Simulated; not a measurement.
Strongest site found for several adsorbates on beta Ga2O3 (100) (Ga + 2 O on top).

Host crystal: beta Ga2O3, with a band gap (PBE, scalar-relativistic without spin-orbit coupling).

These are PBE (plane waves to 420 eV, PAW) values and carry that method's errors.

Counted are starts at which the adsorbate stayed whole and on top. Thin slabs; no dispersion, zero-point or thermal terms; negative values mean that the adsorbate is more stable on the slab than in its listed reference, so a positive value doesn't mean that a free atom or radical would not bind.

```json
[
 {"adsorbate, area an adsorbate": "OH, 18 Å²", "reference": "H2O(g) − ½ H2(g)", "bonded to": "Ga", "E_ads (eV)": "[?]", "shortest bond to the host (Å)": "1.98"},
 {"adsorbate, area an adsorbate": "F, 18 Å²", "reference": "½ F2(g)", "bonded to": "Ga", "E_ads (eV)": "[?]", "shortest bond to the host (Å)": "1.87"},
 {"adsorbate, area an adsorbate": "Li, 18 Å²", "reference": "an atom of bcc Li", "bonded to": "3 Ga + 2 O", "E_ads (eV)": "-0.13", "shortest bond to the host (Å)": "1.92"},
 {"adsorbate, area an adsorbate": "Cu, 18 Å²", "reference": "an atom of fcc Cu", "bonded to": "Ga + O", "E_ads (eV)": "2.17", "shortest bond to the host (Å)": "[?]"}
]
```

Q: Some entries are withheld; supply them.

A: 
- OH, 18 Å², E_ads (eV): 2.16
- F, 18 Å², E_ads (eV): -0.39
- Cu, 18 Å², shortest bond to the host (Å): 2.05
